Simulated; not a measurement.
Functionals compared on O on the 1x1 (0001) surface of W2C (cut with top plane 3 W), one in a 1x1 cell, started at the site 'bridge W-W (span 2.9 Å)', in the program (plane waves, PAW). The structure was relaxed with PBE; the other rows are single points on it, each with its references at the same level. Cutoff 420 eV.

Host crystal: W2C, a metal or without a clear band gap (PBE).

Set-up: 18 atoms, 7.0 Å thick at the start under the adsorbate (thin: gaps and levels are the slab's own); mesh 6x6x1; 0.1 eV smearing; dipole correction on; 8 atoms held, the rest relaxed; symmetry of the start imposed; no spin, no spin-orbit, no U, no dispersion correction. At the end it is bonded to 3 W. In PBE it is, or lies within 0.03 eV of, the lowest of the starts that converged. These notes are the PBE run's. Adsorption energies are against ½ O2(g). A negative adsorption energy means that the adsorbate is more stable on the surface than in its reference.

| functional | adsorption energy (eV) | work function of the top face (eV) | change of the work function (eV) | rough cost of the single point |
|---|---|---|---|---|
| PBE | -4.74 | 4.79 | -0.16 | – |
| RPBE | -4.44 | 4.64 | -0.17 | roughly 80 core-seconds |

The program is a quantum-chemistry and plane-wave code.
